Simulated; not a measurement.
Step 2 of the relaxation of C on the N site in epsilon TaN, charge 0: positions (Å) and forces (eV/Å). Method: PBE, PAW (plane waves to 420 eV). 4×4×4 Γ-centred k-points, no spin polarisation. The relaxation began from host sites. No random moves were made, so the site's symmetry is held.

```
72
Lattice="10.4545 0.0000 0.0000 -5.2273 9.0539 0.0000 0.0000 0.0000 8.7642" Properties=species:S:1:pos:R:3:forces:R:3 pbc="T T T"
Ta     0.0171    -0.0296     0.0000   -0.0908    0.1573    0.0000
Ta     0.0039     3.0121     1.4445    0.0022    0.0321    0.1737
Ta     2.6155     1.5119     1.4623   -0.0236   -0.0151   -0.0269
C     -1.0196     1.7660     0.0000   -0.1223    0.2118    0.0000
N      2.0722     0.0026     0.0000   -0.0791   -0.0173    0.0000
N      1.6167     2.7695     0.0000   -0.0939   -0.0479    0.0000
Ta    -0.0056     0.0097     2.9234    0.0386   -0.0669   -0.0445
Ta     0.0007     3.0250     4.3821   -0.0312   -0.0371    0.0000
Ta     2.6126     1.5069     4.3821   -0.0044    0.0405    0.0000
N     -1.0311     1.7860     2.9265    0.0354   -0.0614    0.0010
N      2.0471     0.0003     2.9195    0.0081   -0.0005    0.0222
N      1.5915     2.7495     2.9253    0.0371    0.0026    0.0157
Ta    -0.0056     0.0097     5.8408    0.0386   -0.0669    0.0445
Ta     0.0039     3.0121     7.3198    0.0022    0.0321   -0.1737
Ta     2.6155     1.5119     7.3019   -0.0236   -0.0151    0.0269
N     -1.0311     1.7860     5.8378    0.0354   -0.0614   -0.0010
N      2.0471     0.0003     5.8447    0.0081   -0.0005   -0.0222
N      1.5915     2.7495     5.8389    0.0371    0.0026   -0.0157
Ta    -2.5935     4.4922     0.0000   -0.1348    0.2334    0.0000
Ta    -2.6169     7.5415     1.4609    0.0482    0.0045   -0.0174
Ta     0.0020     6.0447     1.4639   -0.0365   -0.1175   -0.0462
N     -3.6241     6.2771     0.0000   -0.0631    0.1092    0.0000
N     -0.5435     4.5467     0.0000   -0.0339   -0.0945    0.0000
N     -1.0330     7.2720     0.0000    0.0392    0.0493    0.0000
Ta    -2.6139     4.5273     2.9218    0.0398   -0.0689   -0.0124
Ta    -2.6166     7.5480     4.3821    0.0185   -0.0260    0.0000
Ta    -0.0034     6.0337     4.3821    0.0179    0.0225    0.0000
N     -3.6391     6.3032     2.9244    0.0041   -0.0071   -0.0274
N     -0.5632     4.5290     2.9170   -0.0100    0.0490    0.0594
N     -1.0282     7.2799     2.9237   -0.0013   -0.0038    0.0087
Ta    -2.6139     4.5273     5.8424    0.0398   -0.0689    0.0124
Ta    -2.6169     7.5415     7.3033    0.0482    0.0045    0.0174
Ta     0.0020     6.0447     7.3003   -0.0365   -0.1175    0.0462
N     -3.6391     6.3032     5.8398    0.0041   -0.0071    0.0274
N     -0.5632     4.5290     5.8472   -0.0100    0.0490   -0.0594
N     -1.0282     7.2799     5.8405   -0.0013   -0.0038   -0.0087
Ta     5.2039    -0.0013     0.0000    0.1953    0.0109    0.0000
Ta     5.2187     3.0206     1.4639    0.1200   -0.0272   -0.0462
Ta     7.8440     1.5027     1.4445   -0.0289    0.0141    0.1737
N      4.1969     1.7829     0.0000    0.0150   -0.0184    0.0000
N      7.2477    -0.0154     0.0000    0.0884    0.0573    0.0000
N      6.7887     2.7441     0.0000    0.0988   -0.0180    0.0000
Ta     5.2277     0.0001     2.9248   -0.0244    0.0074   -0.0341
Ta     5.2309     3.0198     4.3821   -0.0284   -0.0042    0.0000
Ta     7.8345     1.5119     4.3821    0.0477    0.0085    0.0000
N      4.2021     1.7759     2.9251   -0.0071    0.0075   -0.0140
N      7.2776    -0.0035     2.9253   -0.0208   -0.0308    0.0157
N      6.8139     2.7523     2.9170   -0.0375    0.0332    0.0594
Ta     5.2277     0.0001     5.8394   -0.0244    0.0074    0.0341
Ta     5.2187     3.0206     7.3003    0.1200   -0.0272    0.0462
Ta     7.8440     1.5027     7.3198   -0.0289    0.0141   -0.1737
N      4.2021     1.7759     5.8392   -0.0071    0.0075    0.0140
N      7.2776    -0.0035     5.8389   -0.0208   -0.0308   -0.0157
N      6.8139     2.7523     5.8472   -0.0375    0.0332   -0.0594
Ta     2.6264     4.5465     0.0000   -0.1071   -0.1637    0.0000
Ta     2.6102     7.5447     1.4623    0.0249    0.0129   -0.0269
Ta     5.2319     6.0370     1.4609   -0.0280   -0.0395   -0.0174
N      1.5848     6.3107     0.0000    0.0085   -0.0222    0.0000
N      4.6733     4.5306     0.0000   -0.0623   -0.0093    0.0000
N      4.1890     7.2606     0.0000    0.0545    0.0599    0.0000
Ta     2.6134     4.5266     2.9248    0.0058    0.0249   -0.0341
Ta     2.6160     7.5448     4.3821   -0.0329    0.0240    0.0000
Ta     5.2261     6.0400     4.3821    0.0133   -0.0291    0.0000
N      1.5882     6.3027     2.9251   -0.0030    0.0099   -0.0140
N      4.6641     4.5304     2.9237    0.0039   -0.0008    0.0087
N      4.2034     7.2812     2.9195   -0.0036   -0.0073    0.0222
Ta     2.6134     4.5266     5.8394    0.0058    0.0249    0.0341
Ta     2.6102     7.5447     7.3019    0.0249    0.0129    0.0269
Ta     5.2319     6.0370     7.3033   -0.0280   -0.0395    0.0174
N      1.5882     6.3027     5.8392   -0.0030    0.0099    0.0140
N      4.6641     4.5304     5.8405    0.0039   -0.0008   -0.0087
N      4.2034     7.2812     5.8447   -0.0036   -0.0073   -0.0222
```

The cell's energy here lies 0.024 eV above the relaxed end, reached after 4 steps.
